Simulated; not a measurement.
Structures of equal composition on the (111)B surface of 3C silicon carbide (C plane on top): (√3x√3)R30° Pb adatom at H3; (√3x√3)R30° Pb adatom at T4. The slabs share one bottom face, and each structure is named by its start. These are constructed structures in small cells; real faces may alloy, dewet or reconstruct in larger ones, and not all known structures of the face are among them. Slabs of about 11 Å, Fermi-Dirac smearing of 0.025 eV. Bottom of the slabs: H caps. Relaxed from the named starts with such symmetry as they have, on meshes of like density; energies extrapolated to zero smearing; spin only where a row says so; no spin-orbit coupling, no U. Brackets mark spin-polarised runs, whose order is one that fits the cell. Where a second, spin-polarised start was run, the lower counts.

Level of theory: PBE (plane waves to 420 eV, PAW).

Task: Rank these by energy per 1x1 cell (lowest first), as PBE gives it.

Result: (√3x√3)R30° Pb adatom at H3 (0.000 eV [spin, 0.9 μB a cell], a narrow gap of 0.04 eV by band count), (√3x√3)R30° Pb adatom at T4 (0.032 eV [spin, 0.9 μB a cell], no gap on the mesh)
